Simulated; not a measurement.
# Sn: alloy series

Consider Sn in the diamond structure (space group Fd-3m, No. 227; a = 6.656 Å).

The other end (x = 1) is Si in the diamond structure (space group Fd-3m, No. 227): 20.46 Å³/atom, gap 0.61 eV.

Si replaces a fraction x of Sn; each row is one arrangement (x, atoms in the cell, starting space group or random), fully relaxed.

Method: PBE (PAW; 420 eV plane waves; no spin-orbit coupling), earlier PAW set.

```csv
Si fraction x,volume per atom (Å³/atom)
0,36.856
"0.125 (R3m, 8 atoms)",34.546
"0.25 (R-3m, 8 atoms)",32.400
"0.375 (Pmm2, 8 atoms)",29.877
"0.5 (R-3m, 8 atoms)",27.944
"0.5 (Pmm2, 8 atoms)",27.609
"0.5 (Imm2, 6 atoms)",27.818
"0.75 (P-4m2, 4 atoms)",?
1,20.458
```

### Question
Fit V(x) = (1 − x) V(0) + x V(1) − b x(1 − x) with the ends held (b = 0 is Vegard's rule) to the rows shown and predict the withheld row.

### Answer
Least squares on the printed values gives b = 3.25 Å³/atom, against 24.557 Å³/atom from the straight line alone (largest residual 0.252 Å³/atom); this predicts 23.949 Å³/atom, and the run gives 23.890 Å³/atom, 0.059 lower.

Each cell is one ordered arrangement of few atoms, which overstates ordering effects compared with a random alloy. No phonon test of stability was made. The final runs are not spin-polarised.
